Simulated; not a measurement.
Take SrO in the rock salt structure (space group Fm-3m, No. 225; a = 5.1602 Å) as the base. Axes: x, y, z lie along the cube axes.

Calculations: r2SCAN (PAW; 500 eV plane waves; no spin-orbit coupling), earlier PAW set.

Before the change:

The band gap comes out as 3.80 eV and the valence-band top at Γ is 0.00, 0.00, 0.00 eV.

It is then changed as follows: a free-standing slab of 1 layer (2 atoms, 2 a layer) is cut normal to the z axis, with 15 Å of vacuum and the in-plane cell held at bulk; forces were under the threshold from the start, so the atoms kept their bulk positions.

Task: What happens to the gap character, band gap and valence-band top at Γ?

Result: The gap character amounts to direct at Γ; the band gap falls by 1.57 eV to 2.23 eV; the valence-band top at Γ (three highest levels, from the VBM) changes from 0.00, 0.00, 0.00 eV to 0.00, 0.00, -0.62 eV.

No phonon test of stability was made. Labels are those of the standard path for the cell's own space group.
